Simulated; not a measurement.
**Refining one setting for PbTiO₃ (Pm-3m, 5 atoms in the cell)**

```
PbTiO3
1.0
    3.97000     0.00000     0.00000
    0.00000     3.97000     0.00000
    0.00000     0.00000     3.97000
Ti Pb O
1 1 3
Direct
  0.50000   0.50000   0.50000
  0.00000   0.00000   0.00000
  0.50000   0.00000   0.50000
  0.00000   0.50000   0.50000
  0.50000   0.50000   0.00000
```

Computed with PBEsol, harder PAW files (source: dft) made with PBE (plane waves).

The starting cell has typed, rounded lattice constants, without a prior relaxation at this level. Spin polarisation is off, so a magnetic state, if there is one, cannot be reached. In the base run, with a pressure of about -7 GPa the cell is away from its equilibrium volume at this level. The program's pressure includes its estimate of the finite-basis (Pulay) stress.

Held fixed: kpoints.mp_grid.grid = 7 7 7; hamiltonian.xc = pbesol; hamiltonian.pseudopotentials = {kind: paw, source: dft}; scf.occupations.method = gaussian; scf.occupations.width = 0.05 eV.

ΔF is the free energy per atom less that of the last row (1860 eV).

The first pressure column holds the program's estimate of the finite-basis (Pulay) stress, which hides part of the cutoff error; the other is without it.

| basis.ecutwfc | ΔF (meV/atom) | pressure (GPa) | pressure at a fixed set of plane waves (GPa) | plane waves | iterations |
|---|---|---|---|---|---|
| 370 eV | 2565.3 | 0.83 | -123.81 | 1021 | 8 |
| 465 eV | 648.7 | -7.72 | -44.04 | 1365 | 9 |
| 560 eV | 155.0 | -6.69 | -18.43 | 1863 | 9 |
| 650 eV | 34.8 | -6.78 | -10.16 | 2373 | 9 |
| 745 eV | 5.7 | -6.72 | -7.46 | 2945 | 8 |
| 835 eV | 0.97 | -6.72 | -6.82 | 3407 | 8 |
| 930 eV | 0.49 | -6.71 | -6.72 | 3959 | 8 |
| 1070 eV | 0.38 | -6.71 | -6.73 | 4945 | 8 |
| 1210 eV | 0.22 | -6.71 | -6.72 | 6031 | 8 |
| 1395 eV | 0.14 | -6.71 | -6.72 | 7441 | 8 |
| 1630 eV | 0.04 | -6.71 | -6.72 | 9315 | 8 |
| 1860 eV | 0.00 | -6.71 | -6.72 | 11363 | 8 |

Pressure within 0.1 GPa of the last row: from basis.ecutwfc = 560 eV on; the one before it is off by 1.0 GPa. The value it settles on is -6.71 GPa at this level of theory and with the other settings as held.

Energy within 10 meV/atom of the last row: from basis.ecutwfc = 745 eV on; the one before it is off by 35 meV/atom.

Keys are those of the program.
